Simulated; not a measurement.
The parent structure is TiCo in the CsCl type structure (space group Pm-3m, No. 221; a = 2.941 Å; ferromagnetic).

Computed with PBEsol (PAW, no spin-orbit coupling).

For the base:

Lattice parameter a: 294.1 pm

Now apply this change: the non-magnetic state is imposed and the cell is relaxed again.

Question: Estimate the effect on the lattice parameter a.

Answer: The lattice parameter a decreases by 0.74 pm (294.1 pm → 293.3 pm).

Other magnetic orders, which the real material may have, were not ruled out. Whether these cells are dynamically stable was not tested. Spin-polarised in the final run: base; the other runs are not.
